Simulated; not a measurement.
Step 2 of the relaxation of W on the Al site in fcc Al, charge 0: positions (Å) and forces (eV/Å). These are PBE, PAW (plane waves to 420 eV) values and carry that method's errors. 4×4×4 shifted k-points, no spin polarisation. The relaxation began from host sites. No random moves were made, so the site's symmetry is held.

```
108
Lattice="12.1259 0.0000 0.0000 0.0000 12.1259 0.0000 0.0000 0.0000 12.1259" Properties=species:S:1:pos:R:3:forces:R:3 pbc="T T T"
W      0.0000     0.0000     0.0000    0.0000    0.0000    0.0000
Al     0.0000     1.9487     1.9487    0.0000    0.2134    0.2134
Al     1.9487     0.0000     1.9487    0.2134    0.0000    0.2134
Al     1.9487     1.9487     0.0000    0.2134    0.2134    0.0000
Al     0.0000     0.0000     4.0564    0.0000    0.0000    0.0438
Al     0.0000     2.0094     6.0629    0.0000    0.0452    0.0000
Al     2.0094     0.0000     6.0629    0.0452    0.0000    0.0000
Al     1.9907     1.9907     4.0126    0.0147    0.0147   -0.0154
Al     0.0000     0.0000     8.0695    0.0000    0.0000   -0.0438
Al     0.0000     1.9487    10.1772    0.0000    0.2134   -0.2134
Al     1.9487     0.0000    10.1772    0.2134    0.0000   -0.2134
Al     1.9907     1.9907     8.1133    0.0147    0.0147    0.0154
Al     0.0000     4.0564     0.0000    0.0000    0.0438    0.0000
Al     0.0000     6.0629     2.0094    0.0000    0.0000    0.0452
Al     1.9907     4.0126     1.9907    0.0147   -0.0154    0.0147
Al     2.0094     6.0629     0.0000    0.0452    0.0000    0.0000
Al     0.0000     4.0284     4.0284    0.0000    0.0288    0.0288
Al     0.0000     6.0629     6.0629    0.0000    0.0000    0.0000
Al     2.0183     4.0318     6.0629    0.0173    0.0117    0.0000
Al     2.0183     6.0629     4.0318    0.0173    0.0000    0.0117
Al     0.0000     4.0284     8.0974    0.0000    0.0288   -0.0288
Al     0.0000     6.0629    10.1164    0.0000    0.0000   -0.0452
Al     1.9907     4.0126    10.1352    0.0147   -0.0154   -0.0147
Al     2.0183     6.0629     8.0941    0.0173    0.0000   -0.0117
Al     0.0000     8.0695     0.0000    0.0000   -0.0438    0.0000
Al     0.0000    10.1772     1.9487    0.0000   -0.2134    0.2134
Al     1.9907     8.1133     1.9907    0.0147    0.0154    0.0147
Al     1.9487    10.1772     0.0000    0.2134   -0.2134    0.0000
Al     0.0000     8.0974     4.0284    0.0000   -0.0288    0.0288
Al     0.0000    10.1164     6.0629    0.0000   -0.0452    0.0000
Al     2.0183     8.0941     6.0629    0.0173   -0.0117    0.0000
Al     1.9907    10.1352     4.0126    0.0147   -0.0147   -0.0154
Al     0.0000     8.0974     8.0974    0.0000   -0.0288   -0.0288
Al     0.0000    10.1772    10.1772    0.0000   -0.2134   -0.2134
Al     1.9907     8.1133    10.1352    0.0147    0.0154   -0.0147
Al     1.9907    10.1352     8.1133    0.0147   -0.0147    0.0154
Al     4.0564     0.0000     0.0000    0.0438    0.0000    0.0000
Al     4.0126     1.9907     1.9907   -0.0154    0.0147    0.0147
Al     6.0629     0.0000     2.0094    0.0000    0.0000    0.0452
Al     6.0629     2.0094     0.0000    0.0000    0.0452    0.0000
Al     4.0284     0.0000     4.0284    0.0288    0.0000    0.0288
Al     4.0318     2.0183     6.0629    0.0117    0.0173    0.0000
Al     6.0629     0.0000     6.0629    0.0000    0.0000    0.0000
Al     6.0629     2.0183     4.0318    0.0000    0.0173    0.0117
Al     4.0284     0.0000     8.0974    0.0288    0.0000   -0.0288
Al     4.0126     1.9907    10.1352   -0.0154    0.0147   -0.0147
Al     6.0629     0.0000    10.1164    0.0000    0.0000   -0.0452
Al     6.0629     2.0183     8.0941    0.0000    0.0173   -0.0117
Al     4.0284     4.0284     0.0000    0.0288    0.0288    0.0000
Al     4.0318     6.0629     2.0183    0.0117    0.0000    0.0173
Al     6.0629     4.0318     2.0183    0.0000    0.0117    0.0173
Al     6.0629     6.0629     0.0000    0.0000    0.0000    0.0000
Al     4.0215     4.0215     4.0215   -0.0058   -0.0058   -0.0058
Al     4.0286     6.0629     6.0629    0.0340    0.0000    0.0000
Al     6.0629     4.0286     6.0629    0.0000    0.0340    0.0000
Al     6.0629     6.0629     4.0286    0.0000    0.0000    0.0340
Al     4.0215     4.0215     8.1044   -0.0058   -0.0058    0.0058
Al     4.0318     6.0629    10.1076    0.0117    0.0000   -0.0173
Al     6.0629     4.0318    10.1076    0.0000    0.0117   -0.0173
Al     6.0629     6.0629     8.0972    0.0000    0.0000   -0.0340
Al     4.0284     8.0974     0.0000    0.0288   -0.0288    0.0000
Al     4.0126    10.1352     1.9907   -0.0154   -0.0147    0.0147
Al     6.0629     8.0941     2.0183    0.0000   -0.0117    0.0173
Al     6.0629    10.1164     0.0000    0.0000   -0.0452    0.0000
Al     4.0215     8.1044     4.0215   -0.0058    0.0058   -0.0058
Al     4.0318    10.1076     6.0629    0.0117   -0.0173    0.0000
Al     6.0629     8.0972     6.0629    0.0000   -0.0340    0.0000
Al     6.0629    10.1076     4.0318    0.0000   -0.0173    0.0117
Al     4.0215     8.1044     8.1044   -0.0058    0.0058    0.0058
Al     4.0126    10.1352    10.1352   -0.0154   -0.0147   -0.0147
Al     6.0629     8.0941    10.1076    0.0000   -0.0117   -0.0173
Al     6.0629    10.1076     8.0941    0.0000   -0.0173   -0.0117
Al     8.0695     0.0000     0.0000   -0.0438    0.0000    0.0000
Al     8.1133     1.9907     1.9907    0.0154    0.0147    0.0147
Al    10.1772     0.0000     1.9487   -0.2134    0.0000    0.2134
Al    10.1772     1.9487     0.0000   -0.2134    0.2134    0.0000
Al     8.0974     0.0000     4.0284   -0.0288    0.0000    0.0288
Al     8.0941     2.0183     6.0629   -0.0117    0.0173    0.0000
Al    10.1164     0.0000     6.0629   -0.0452    0.0000    0.0000
Al    10.1352     1.9907     4.0126   -0.0147    0.0147   -0.0154
Al     8.0974     0.0000     8.0974   -0.0288    0.0000   -0.0288
Al     8.1133     1.9907    10.1352    0.0154    0.0147   -0.0147
Al    10.1772     0.0000    10.1772   -0.2134    0.0000   -0.2134
Al    10.1352     1.9907     8.1133   -0.0147    0.0147    0.0154
Al     8.0974     4.0284     0.0000   -0.0288    0.0288    0.0000
Al     8.0941     6.0629     2.0183   -0.0117    0.0000    0.0173
Al    10.1352     4.0126     1.9907   -0.0147   -0.0154    0.0147
Al    10.1164     6.0629     0.0000   -0.0452    0.0000    0.0000
Al     8.1044     4.0215     4.0215    0.0058   -0.0058   -0.0058
Al     8.0972     6.0629     6.0629   -0.0340    0.0000    0.0000
Al    10.1076     4.0318     6.0629   -0.0173    0.0117    0.0000
Al    10.1076     6.0629     4.0318   -0.0173    0.0000    0.0117
Al     8.1044     4.0215     8.1044    0.0058   -0.0058    0.0058
Al     8.0941     6.0629    10.1076   -0.0117    0.0000   -0.0173
Al    10.1352     4.0126    10.1352   -0.0147   -0.0154   -0.0147
Al    10.1076     6.0629     8.0941   -0.0173    0.0000   -0.0117
Al     8.0974     8.0974     0.0000   -0.0288   -0.0288    0.0000
Al     8.1133    10.1352     1.9907    0.0154   -0.0147    0.0147
Al    10.1352     8.1133     1.9907   -0.0147    0.0154    0.0147
Al    10.1772    10.1772     0.0000   -0.2134   -0.2134    0.0000
Al     8.1044     8.1044     4.0215    0.0058    0.0058   -0.0058
Al     8.0941    10.1076     6.0629   -0.0117   -0.0173    0.0000
Al    10.1076     8.0941     6.0629   -0.0173   -0.0117    0.0000
Al    10.1352    10.1352     4.0126   -0.0147   -0.0147   -0.0154
Al     8.1044     8.1044     8.1044    0.0058    0.0058    0.0058
Al     8.1133    10.1352    10.1352    0.0154   -0.0147   -0.0147
Al    10.1352     8.1133    10.1352   -0.0147    0.0154   -0.0147
Al    10.1352    10.1352     8.1133   -0.0147   -0.0147    0.0154
```

The cell's energy here lies 0.079 eV above the relaxed end, reached after 4 steps.
